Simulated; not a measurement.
Start from NaCl in the rock salt structure (space group Fm-3m, No. 225; a = 5.696 Å). Axes: x, y, z lie along the cube axes.

(Cell as relaxed with PBE.)

Levels (PAW): PBE (420 eV, no spin-orbit coupling); r2SCAN (500 eV, no SOC).

Each level relaxes its own structure.

```json
[
 {"base": "volume per atom", "PBE": "23.09 Å³", "r2SCAN": "22.04 Å³"},
 {"base": "lattice parameter a", "PBE": "5.696 Å", "r2SCAN": "5.608 Å"},
 {"base": "band gap", "PBE": "5.00 eV", "r2SCAN": "5.97 eV"}
]
```

One thing is altered: tensile biaxial strain of 0.99 % in the plane normal to [001], as in epitaxy on a mismatched substrate; the out-of-plane cell vector and the atoms relax.

```csv
quantity,PBE,r2SCAN
shift of the gap caused by the change,-0.06 eV,?
volume per atom,23.44 Å³,?
band gap,4.94 eV,?
```

Given the PBE results, estimate those of r2SCAN.


- shift of the gap caused by the change, r2SCAN: -0.07 eV
- volume per atom, r2SCAN: 22.40 Å³
- band gap, r2SCAN: 5.90 eV

PBE's volume per atom lies 1.04 Å³ above r2SCAN's (4.6 %); PBE's band gap lies 0.96 eV below r2SCAN's. Neither level is exact; r2SCAN is the comparison here, not a measurement.

Whether these cells are dynamically stable was not tested.
